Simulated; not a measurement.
# GeS under a change: Ge interstitial (started 2.00 Å from the nearest host atom), symmetric start

Base system: a 16-atom supercell of GeS in the GeS type structure (space group Pnma, No. 62; a = 10.6609 Å, b = 3.6812 Å, c = 4.3557 Å; layered, stacked along the Cartesian x axis) at its relaxed geometry.

It is then changed as follows: a neutral Ge interstitial (started 2.00 Å from the nearest host atom), symmetric start, atoms relaxed at fixed cell.

Computed with PBE-D3(BJ) (plane waves to 420 eV, PAW, without spin-orbit coupling). Settings: 3×4×4 k-points, 0.01 eV Fermi–Dirac smearing.

The pressure goes from zero to 2.0 GPa and the final site of the added atom is 3 S at 2.43–2.65 Å and 1 Ge at 2.67 Å.

Cost of the whole job for the changed cell (relaxation, final SCF and bands): around 30 core-minutes (rough).

The cell is small, so the values are those of an ordered compound at a high defect concentration; dilute-limit values will differ. A case with no gap was solved on a k-mesh chosen for an insulator, which is coarse for it. The defect started on the symmetric site and kept its symmetry, so it may sit on a saddle. Starting moments died away, wholly or in part, for Ge interstitial (started 2.00 Å from the nearest host atom); another magnetic solution may exist. The defect cell is spin-polarised and ends with 0.0 μB. The program warned that a D3 coordination switch lies within reach, so dispersion energies are less smooth here.

The program is a first-principles code.
